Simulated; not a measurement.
Band offsets of ZnSe less BeTe at a (001) junction, both in the zinc blende type on the lattice of GaAs, with a Be plane between Te and Se at both interfaces (Be–Se bonds, no Zn–Te bonds), from a 6/6 superlattice relaxed at PBE. Every level ran on that geometry; hybrids on coarser meshes.

Levels used, each named beside its values: PBE (plane waves to 420 eV, PAW); HSE06 (plane waves to 420 eV, PAW). Geometries and values that name no level are of the first. Spin–orbit coupling is left out; with elements this heavy it can move edges by tenths of an eV. Its k-point mesh 6×6×1, Fermi–Dirac width 0.01 eV. HSE06 ran on meshes of its own (5×5×4, 4×4×1); its edges and gaps are taken over the mesh and over extra points off it, mostly where PBE has its edges.

| level | valence offset (eV) | conduction offset (eV) | alignment |
|---|---|---|---|
| PBE | -0.54 | -1.28 | type II |
| HSE06 edges, PBE line-up | … | … | … |
| HSE06 | … | … | – |

Q: Some entries are withheld; supply them.

A: 
- HSE06 edges, PBE line-up, valence offset (eV): -0.72
- HSE06 edges, PBE line-up, conduction offset (eV): -1.03
- HSE06 edges, PBE line-up, alignment: type II
- HSE06, valence offset (eV): -0.75
- HSE06, conduction offset (eV): -1.06

Against the last row, PBE's valence offset differs by +0.21 eV and its conduction offset by -0.22 eV (PBE less that row).
